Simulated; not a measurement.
# Element substitutions in CdS

Start from CdS in the wurtzite structure (space group P6_3mc, No. 186).

Space group P6₃mc (No. 186); a = b = 4.164 Å, c = 6.769 Å, α = β = 90.00°, γ = 120.00°

```
atom  site  symmetry       x       y       z
----  ----  --------  ------  ------  ------
Cd      2b       3m.  0.6667  0.3333  0.0010
S       2b       3m.  0.3333  0.6667  0.1242
```

Each row replaces one element on all its sites; cell and atoms are relaxed.

The values are results of DFT with r2SCAN, PAW potentials and a 500 eV plane-wave cutoff, scalar-relativistic without spin-orbit coupling, earlier PAW set, not measurements.

Problem. Only one of these has no band gap. Which?
(A) S → Se
(B) S → Os
(C) S → Te

Solution. B, S → Os. Computed: S → Te: 1.21 eV; S → Os: zero; S → Se: 1.10 eV

Spin-orbit coupling, missing from the scalar runs, can matter with Os and Te. No phonon test of stability was made. As relaxed here, CdOs is a hypothetical phase, not in the database extracts checked. For CdTe in this form, whether it has been made was not checked. All final runs are without spin polarisation. CdOs (to P6_3/mmc) changed shape or symmetry markedly on relaxing and may have left the parent's structure type. CdOs has a high density of states at the Fermi level and may be magnetic at this level. This is not the structure that CdTe has at room temperature and ambient pressure.
